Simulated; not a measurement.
## Bare Pd wire along [100], 25 atoms a period

All values below come from PBE (plane waves to 420 eV, PAW). Mesh 1×1×16. No spin polarisation, so a magnetic state wasn't tested. It repeats along c; a and b span vacuum. An idealised model, cut from the bulk lattice. Only distortions within the start's symmetry and period were free. Buckling under compression is shut out by symmetry and the short period.

period along the axis (25 atoms): 2.738 Å
largest distance between nuclei across the axis: 13.00 Å
energy over the bulk Pd: +454 meV/atom
PBE gap: none (under 0.01 eV)
work function (PBE): 4.98 eV
axial stiffness dF/dε: 242 nN

```
CELL_PARAMETERS angstrom
     19.00000     0.00000     0.00000
      0.00000    19.00000     0.00000
      0.00000     0.00000     2.73827
ATOMIC_POSITIONS crystal
  Pd 0.25802 0.25802 0.00000
  Pd 0.25126 0.37960 0.50000
  Pd 0.24878 0.50000 0.00000
  Pd 0.25126 0.62040 0.50000
  Pd 0.25802 0.74198 0.00000
  Pd 0.37960 0.25126 0.50000
  Pd 0.37616 0.37616 0.00000
  Pd 0.37514 0.50000 0.50000
  Pd 0.37616 0.62384 0.00000
  Pd 0.37960 0.74874 0.50000
  Pd 0.50000 0.24878 0.00000
  Pd 0.50000 0.37514 0.50000
  Pd 0.50000 0.50000 0.00000
  Pd 0.50000 0.62486 0.50000
  Pd 0.50000 0.75122 0.00000
  Pd 0.62040 0.25126 0.50000
  Pd 0.62384 0.37616 0.00000
  Pd 0.62486 0.50000 0.50000
  Pd 0.62384 0.62384 0.00000
  Pd 0.62040 0.74874 0.50000
  Pd 0.74198 0.25802 0.00000
  Pd 0.74874 0.37960 0.50000
  Pd 0.75122 0.50000 0.00000
  Pd 0.74874 0.62040 0.50000
  Pd 0.74198 0.74198 0.00000
```
